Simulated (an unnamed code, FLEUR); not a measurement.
A FLEUR input for a self-consistent single point of TiC (P1, 2 atoms in the cell) (DFT, PBE, all-electron FLAPW (FLEUR), scalar-relativistic valence):

Input of the input generator:

```
TiC FLAPW
&input film=f /
-0.0000000000 4.1158046022 4.1158046022
4.1158046022 -0.0000000000 4.1158046022
4.1158046022 4.1158046022 -0.0000000000
1.0
1.0 1.0 1.0

2
22 -0.0038520000 -0.0110330000 0.0248520000
6 0.5038520000 0.5110330000 0.4751480000

&comp jspins=1 /
&kpt div1=13 div2=13 div3=13 /
&end /
```

```xml
<?xml version="1.0" encoding="UTF-8" standalone="no"?>
<fleurInput fleurInputVersion="0.39">
   <comment>
      TiC FLAPW                                                                                           
   </comment>
   <calculationSetup>
      <cutoffs Kmax="4.3" Gmax="12.9" GmaxXC="12.9" numbands="0"/>
      <scfLoop itmax="80" minDistance="0.00001" maxIterBroyd="40" imix="Anderson" alpha="0.05" precondParam="0.0" spinf="2.0"/>
      <coreElectrons ctail="T" frcor="F" kcrel="0" coretail_lmax="0"/>
      <xcFunctional name="pbe" relativisticCorrections="F"/>
      <magnetism jspins="1"/>
      <soc l_soc="F" theta="0.0" phi="0.0" spav="F"/>
      <expertModes spex="0" secvar="F"/>
      <geometryOptimization l_f="T" forcealpha="1.0" forcemix="BFGS" epsdisp="0.00001" epsforce="0.00001"/>
      <ldaU l_linMix="F" mixParam="0.05" spinf="1.0"/>
   </calculationSetup>
   <cell>
      <bzIntegration valenceElectrons="16.0" mode="gauss" fermiSmearingEnergy="0.00734986">
         <kPointListSelection listName="default-1"/>
         <!-- k-points included here -->
         <xi:include xmlns:xi="http://www.w3.org/2001/XInclude" href="kpts.xml"> </xi:include>
      </bzIntegration>
      <!-- symmetry operations included here -->
      <xi:include xmlns:xi="http://www.w3.org/2001/XInclude" href="sym.xml"> </xi:include>
      <bulkLattice scale="1.0">
         <bravaisMatrix>
            <row-1>    0.0000000000000000     4.1158046021999999     4.1158046021999999</row-1>
            <row-2>    4.1158046021999999     0.0000000000000000     4.1158046021999999</row-2>
            <row-3>    4.1158046021999999     4.1158046021999999     0.0000000000000000</row-3>
         </bravaisMatrix>
      </bulkLattice>
   </cell>
   <atomSpecies>
      <species name="Titanium (Ti)" element="Ti" atomicNumber="22">
         <mtSphere radius="2.45" gridPoints="847" logIncrement="0.014"/>
         <atomicCutoffs lmax="10" lnonsphr="8"/>
         <electronConfig flipSpins="F">
            <coreConfig>(1s1/2) (2s1/2) (2p1/2) (2p3/2)</coreConfig>
            <valenceConfig>(3s1/2) (3p1/2) (3p3/2) (4s1/2) (3d3/2) (3d5/2)</valenceConfig>
            <stateOccupation state="(3d3/2)" spinUp="0.4" spinDown="0.4"/>
            <stateOccupation state="(3d5/2)" spinUp="0.6" spinDown="0.6"/>
         </electronConfig>
         <energyParameters s="4" p="4" d="3" f="4"/>
         <lo type="SCLO" l="0" n="3" eDeriv="0"/>
         <lo type="SCLO" l="1" n="3" eDeriv="0"/>
      </species>
      <species name="Carbon (C)" element="C" atomicNumber="6">
         <mtSphere radius="1.39" gridPoints="481" logIncrement="0.021"/>
         <atomicCutoffs lmax="6" lnonsphr="4"/>
         <electronConfig flipSpins="F">
            <coreConfig>(1s1/2)</coreConfig>
            <valenceConfig>(2s1/2) (2p1/2) (2p3/2)</valenceConfig>
            <stateOccupation state="(2p1/2)" spinUp="0.3333333333333" spinDown="0.3333333333333"/>
            <stateOccupation state="(2p3/2)" spinUp="0.6666666666667" spinDown="0.6666666666667"/>
         </electronConfig>
         <energyParameters s="2" p="2" d="3" f="4"/>
      </species>
   </atomSpecies>
   <atomGroups>
      <atomGroup species="Titanium (Ti)">
         <relPos label="                   1">-.0038520000 -.0110330000 .0248520000</relPos>
         <force calculate="T" relaxXYZ="TTT"/>
      </atomGroup>
      <atomGroup species="Carbon (C)">
         <relPos label="                   2">-.4961480000 -.4889670000 .4751480000</relPos>
         <force calculate="T" relaxXYZ="TTT"/>
      </atomGroup>
   </atomGroups>
   <output dos="F" band="F" slice="F">
      <checks vchk="F" cdinf="F"/>
      <bandDOS minEnergy="-.5*Htr" maxEnergy="0.5*Htr" sigma="0.015" storeEVData="T"/>
      <vacuumDOS vacdos="F" integ="F" star="F" nstars="0" locx1="0.0" locy1="0.0" locx2="0.0" locy2="0.0" nstm="0" tworkf="0.0"/>
      <unfoldingBand unfoldBand="F" supercellX="1" supercellY="1" supercellZ="1"/>
      <plotting iplot="0" polar="F">
         <plot TwoD="T" vec1="  1.0  0.0  0.0" vec2="  0.0  1.0  0.0" vec3="  0.0  0.0  1.0" zero="  0.0  0.0  0.0" file="plot"/>
      </plotting>
      <chargeDensitySlicing numkpt="0" minEigenval="0.0" maxEigenval="0.0" nnne="0" pallst="F"/>
      <specialOutput eonly="F"/>
      <magneticCircularDichroism mcd="F" energyLo="-10.0" energyUp="0.0"/>
   </output>
  <!-- We include the file relax.xml here to enable relaxations (see documentation) -->
  <xi:include xmlns:xi="http://www.w3.org/2001/XInclude" href="relax.xml"> <xi:fallback/> </xi:include>
</fleurInput>
```

Problem. Give the unnamed-code input for the same structure, mesh, smearing and functional.

Solution. This is the input that was run; spellings and numerical settings could be chosen otherwise.

Unnamed-code input:
```yaml
# TiC
crystal:
  lattice:
    - [0.000000, 2.177990, 2.177990]
    - [2.177990, 0.000000, 2.177990]
    - [2.177990, 2.177990, 0.000000]
  atoms:
    - { symbol: Ti, position: [-0.003852, -0.011033, 0.024852] }
    - { symbol: C, position: [0.503852, 0.511033, 0.475148] }
kpoints:
  mp_grid: { grid: [13, 13, 13] }
hamiltonian:
  xc: pbe
  pseudopotentials: { kind: paw }
scf:
  occupations: { method: gaussian, width: 0.0147 Ry }
output:
  forces: true
  eigenvalues: true
  stress: true
```

Basis, cutoffs, solver keys and any potentials are the target program's own. This input uses DFT, PBE, plane waves, default PAW files. The width in Ry is rounded to four decimals.

The starting cell has typed, rounded lattice constants, without a prior relaxation at this level. Its lattice was rescaled by a random factor within 2.5 % of one. For this run, on top of that: atoms moved at random.
